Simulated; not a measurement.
**NiAs-type CoSb**

The numbers are results of PBEsol (plane waves, PAW), not measurements.

Settings: plane-wave cutoff 520 eV, 18×18×12 k mesh (along the axes of the cell as run), Fermi–Dirac smearing 0.05 eV, no spin polarisation, scalar-relativistic PAW data made under PBE.

Cell (relaxed at this level):

```xyz
4
Lattice="1.9124 -3.3124 0.0000 1.9124 3.3124 0.0000 0.0000 0.0000 5.1192" Properties=species:S:1:pos:R:3 pbc="T T T"
Co     0.0000     0.0000     2.5596
Co     0.0000     0.0000     0.0000
Sb     1.9124     1.1041     1.2798
Sb     1.9124    -1.1041     3.8394
```

```yaml
bulk_modulus: 152 GPa
band_gap: zero (no gap)
pressure derivative B′ of the bulk modulus: 4.8
```

Note: the bulk modulus comes from volumes at which shape and atoms were relaxed.

Spin–orbit coupling is not included.

Computed values are for the static lattice.

The program is a first-principles code.
